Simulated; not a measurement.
zinc blende AlP, (110) cell, strained to Si (held in plane at the lattice of Si): strain -0.66 and -0.74 % in plane, +0.45 % along the normal after relaxing.

```
CELL_PARAMETERS angstrom
      3.86904     0.00000     0.00000
      0.00000     5.46735     0.00000
      0.00000     0.00000     3.91224
ATOMIC_POSITIONS crystal
  Al 0.00000 0.99917 0.00000
  P  0.50000 0.25083 0.00000
  Al 0.50000 0.49917 0.50000
  P  0.00000 0.75083 0.50000
```

Methods: PBE (plane waves to 420 eV, PAW); HSE06 (plane waves to 420 eV, PAW); HSE06 with spin-orbit coupling (plane waves to 420 eV, PAW). Geometries and values that name no level are of the first. Values not marked SOC have no spin–orbit coupling; PBE gaps are too small against experiment. Its k-point mesh 8×6×8, Fermi–Dirac width 0.01 eV. HSE06 ran on meshes of its own (5×4×5, 4×3×4); its edges and gaps are taken over the mesh and over extra points off it, mostly where PBE has its edges.

All levels ran on one geometry.

```csv
level,mesh,gap (eV),valence edge over the mean potential (eV),conduction edge (eV)
PBE,8×6×8,1.55,2.77,4.32
HSE06,5×4×5,___,___,___
HSE06+SOC,4×3×4,___,___,___
```

Problem. Fill in the missing entries.

Solution. 
- HSE06, gap (eV): 2.24
- HSE06, valence edge over the mean potential (eV): 2.29
- HSE06, conduction edge (eV): 4.53
- HSE06+SOC, gap (eV): 2.23
- HSE06+SOC, valence edge over the mean potential (eV): 2.31
- HSE06+SOC, conduction edge (eV): 4.54
